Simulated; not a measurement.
Here is the system:

End structure of a slab of composition La5B24 (29 atoms a cell, 16.0 Å from the lowest to the highest atom), built from the crystal LaB6 of space group 221, at the in-plane lattice given:

```yaml
crystal:
  lattice:
    - [4.15261, 0.00000, 0.00000]
    - [0.00000, 4.15261, 0.00000]
    - [0.00000, 0.00000, 34.00000]
  atoms:
    - { symbol: La, position: [0.00000, 0.00000, 0.24394] }
    - { symbol: B, position: [0.79965, 0.50000, 0.29569] }
    - { symbol: B, position: [0.20035, 0.50000, 0.29569] }
    - { symbol: B, position: [0.50000, 0.79965, 0.29569] }
    - { symbol: B, position: [0.50000, 0.20035, 0.29569] }
    - { symbol: B, position: [0.50000, 0.50000, 0.33286] }
    - { symbol: B, position: [0.50000, 0.50000, 0.25697] }
    - { symbol: La, position: [0.00000, 0.00000, 0.35597] }
    - { symbol: B, position: [0.80002, 0.50000, 0.41844] }
    - { symbol: B, position: [0.19998, 0.50000, 0.41844] }
    - { symbol: B, position: [0.50000, 0.80002, 0.41844] }
    - { symbol: B, position: [0.50000, 0.19998, 0.41844] }
    - { symbol: B, position: [0.50000, 0.50000, 0.45511] }
    - { symbol: B, position: [0.50000, 0.50000, 0.38169] }
    - { symbol: La, position: [0.00000, 0.00000, 0.47957] }
    - { symbol: B, position: [0.80002, 0.50000, 0.54069] }
    - { symbol: B, position: [0.19998, 0.50000, 0.54069] }
    - { symbol: B, position: [0.50000, 0.80002, 0.54069] }
    - { symbol: B, position: [0.50000, 0.19998, 0.54069] }
    - { symbol: B, position: [0.50000, 0.50000, 0.57744] }
    - { symbol: B, position: [0.50000, 0.50000, 0.50402] }
    - { symbol: La, position: [0.00000, 0.00000, 0.60316] }
    - { symbol: B, position: [0.79965, 0.50000, 0.66344] }
    - { symbol: B, position: [0.20035, 0.50000, 0.66344] }
    - { symbol: B, position: [0.50000, 0.79965, 0.66344] }
    - { symbol: B, position: [0.50000, 0.20035, 0.66344] }
    - { symbol: B, position: [0.50000, 0.50000, 0.70216] }
    - { symbol: B, position: [0.50000, 0.50000, 0.62627] }
    - { symbol: La, position: [0.00000, 0.00000, 0.71519] }
```

Model: 29-atom slab, 7x7x1 mesh, Fermi-Dirac 0.1 eV, dipole correction, single point; on the structure that PBE left; no spin, no spin-orbit, no U.

Problem. What work function of the top face does r2SCAN, at the PBE geometry run with an electronic-structure code give?

Solution. 2.05 eV
